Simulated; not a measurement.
A 56-atom cell of (Si,Ge)3N4 started in the spinel nitride structure, site fractions Si 0.875, Ge 0.125, short-range order +0.05 in the first shell of the mixed sites (0 is random, a negative value favours unlike neighbours), space group Cm at the end. The mixed sublattice has 24 sites.

The mixing enthalpy is taken against the end members in the spinel nitride type (which need not be the stable form of N4Si3 and Ge3N4), relaxed in the same cell and mesh.

Methods: PBE (plane waves to 420 eV, PAW); PBE with spin-orbit coupling (plane waves to 420 eV, PAW). Geometries and values that name no level are of the first. Values not marked SOC have no spin–orbit coupling; PBE gaps are too small against experiment. Its k-point mesh 3×3×3, Fermi–Dirac width 0.01 eV.

```json
[
 {"cell": "N4Si3", "energy at zero smearing (eV)": "-27599.201"},
 {"cell": "Ge3N4", "energy at zero smearing (eV)": "-115362.389"},
 {"cell": "Ge3N32Si21", "energy at zero smearing (eV)": "-38568.901"}
]
```

### Question
Work out the mixing enthalpy per mixed site and the interaction parameter Ω of a regular solution.

### Answer
With x = 3/24 of the second end member, ΔH = [-38568.901 − 21/24 × (-27599.201) − 3/24 × (-115362.389)] / 24 = 29 meV against the separate end members. Ω = ΔH / x(1 − x) = 266 meV.
